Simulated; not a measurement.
CsPbCl3, response to strain

The parent structure is CsPbCl3 in the cubic perovskite structure (space group Pm-3m, No. 221).

```
CELL_PARAMETERS angstrom
      5.73561     0.00000     0.00000
      0.00000     5.73561     0.00000
      0.00000     0.00000     5.73561
ATOMIC_POSITIONS crystal
  Cs 0.00000 0.00000 0.00000
  Pb 0.50000 0.50000 0.50000
  Cl 0.50000 0.00000 0.50000
  Cl 0.00000 0.50000 0.50000
  Cl 0.50000 0.50000 0.00000
```

Cartesian axes are those of the cell as printed.

Strains are applied to the cell and any free atomic positions relax; under biaxial strain the out-of-plane vector relaxes too.

Level of theory: PBE, scalar-relativistic without spin-orbit coupling.

```tsv
change	shortest interatomic distance	band gap	ratio −ε⊥/ε∥
base	2.868 Å	2.21 eV	–
biaxial strain +0.60 %, plane normal [001], relaxed out of plane	2.862 Å	2.23 eV	–
biaxial strain +1.20 %, plane normal [001], relaxed out of plane	2.857 Å	2.24 eV	0.32
biaxial strain +1.80 %, plane normal [001], relaxed out of plane	2.851 Å	2.26 eV	0.32
biaxial strain +2.40 %, plane normal [001], relaxed out of plane	2.846 Å	2.27 eV	0.31
biaxial strain +3.00 %, plane normal [001], relaxed out of plane	2.841 Å	2.28 eV	0.31
```

Spin-orbit coupling, missing from the scalar runs, can matter with Pb. No phonon test of stability was made. Many cubic perovskites are stable only at high temperature; tilts and polar distortions were not tested. This is not the structure that CsPbCl3 has at room temperature and ambient pressure.
